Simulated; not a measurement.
**Element substitutions in Hf**

Take Hf in the hcp (Mg type) structure (space group P6_3/mmc, No. 194; a = 3.159 Å, c = 5.000 Å) as the base.

Each row replaces one element on all its sites; cell and atoms are relaxed.

Level of theory: PBEsol/PAW, no SOC, no U, not spin-polarised.

```tsv
case	density	shortest interatomic distance
base	13.72 g/cm³	3.095 Å
Hf → Nb	8.55 g/cm³	2.833 Å
Hf → Ce	___	___
Hf → W	19.02 g/cm³	2.752 Å
```

Question: Complete the table.

Answer: 
- Hf → Ce, density: 9.79 g/cm³
- Hf → Ce, shortest interatomic distance: 3.126 Å

The 4f electrons are in the valence with no U and their state was not checked, so volumes and moments can be off. The Ce row is a non-magnetic solution, far denser than cerium is at room temperature and ambient pressure, where it is fcc rather than hcp. Stability against distortions was not tested. For Nb and W in this form, whether it has been made was not checked. Starting moments died away, wholly or in part, for Hf → Ce; another magnetic solution may exist. The final runs are not spin-polarised. This is not the structure that Nb has at room temperature and ambient pressure. This is not the structure that W has at room temperature and ambient pressure.
